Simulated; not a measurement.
Consider the following.

```xyz
2
Lattice="4.3631 0.0000 0.0000 2.1816 3.7786 0.0000 2.1816 -1.2595 3.5894" Properties=species:S:1:pos:R:3 pbc="T T T"
Cd     0.0000     0.0000     0.0053
Se     4.3631     0.0000     2.6868
```

No spin polarisation.

Computed with PBE, no SOC. k-mesh 9×9×9 (Γ-centred); smearing 0.05 eV (Fermi–Dirac).

### Question
Predict the pressure and electron mass.

### Answer
* **Pressure (mean of the normal stresses, compression positive)**: 2.2 kbar
* **Electron mass**: 0.053 mₑ (at Γ)

The levels and masses belong to the bands next to the band gap. The cells carry an imposed strain or load. Masses are band curvatures over ±0.01 Å⁻¹ around the edge. Whether these cells are dynamically stable was not tested. The cell was made from CdSe in the zinc blende structure (space group F-43m, No. 216) by this change: biaxial strain −0.42 %, plane normal [111], relaxed out of plane.
